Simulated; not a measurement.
The starting structures come from a database of crystals and need not be the phases stable at ambient conditions.

By PBEsol, the system below comes out a metal.

Open channels of Sc (Fm-3m, fcc (Cu type), 1 atom a cell, 25.2 Å³ an atom, -3 GPa at this level) against energy

These are PBEsol (plane waves, PAW) values and carry that method's errors.

Direction: normal of (001); mesh across the current 28×28; rigid bands, no spin-orbit coupling.

```
E − E_F (eV)  G/A (10¹⁵ S/m²)
------------  ---------------
-1.5                     0.68
-1.3                     0.72
-1.1                     0.68
-0.9                     0.63
-0.7                     0.53
-0.5                     0.17
-0.3                     0.75
-0.1               (withheld)
0.1                      0.73
0.3                      0.61
0.5                (withheld)
0.7                      0.92
0.9                      0.99
1.1                (withheld)
1.3                      0.76
1.5                (withheld)
```

Task: What belongs in the gaps?

Result: 
- -0.1, G/A (10¹⁵ S/m²): 0.86
- 0.5, G/A (10¹⁵ S/m²): 0.81
- 1.1, G/A (10¹⁵ S/m²): 0.91
- 1.5, G/A (10¹⁵ S/m²): 0.50
